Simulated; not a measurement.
## A computed series for B6P: response to strain

The parent structure is B6P (space group R-3m, No. 166; a = 5.9696 Å, c = 11.7889 Å (hexagonal axes); a cell from a computed database, its experimental status unchecked). Axes: x lies along a and z along c of the hexagonal cell.

Strains are applied to the cell and any free atomic positions relax; under stress the whole cell relaxes.

Computed with DFT with PBEsol, PAW potentials and a 420 eV plane-wave cutoff, no SOC.

Notes on the quantities. energy relative to the base: free energy F; electron mass: principal values.

| case | energy relative to the base | electron mass | volume per atom |
|---|---|---|---|
| base | 0 meV/atom | 0.19, 0.54, 1.0 mₑ (at L) | 8.66 Å³ |
| isotropic strain −1.01 % | +5.2 meV/atom | 0.19, 0.54, 0.99 mₑ (at L) | 8.40 Å³ |
| uniaxial stress, 8 GPa tension along x | +4.0 meV/atom | 0.19, 0.56, 1.0 mₑ (at L) | 8.77 Å³ |
| tensor shear ε_yz = −0.70 % | +1.0 meV/atom | 0.19, 0.54, 0.97 mₑ (at L) | 8.66 Å³ |

The levels and masses belong to the bands next to the band gap. Masses are band curvatures over ±0.01 Å⁻¹ around the edge. Stability under load was not tested beyond the relaxation.
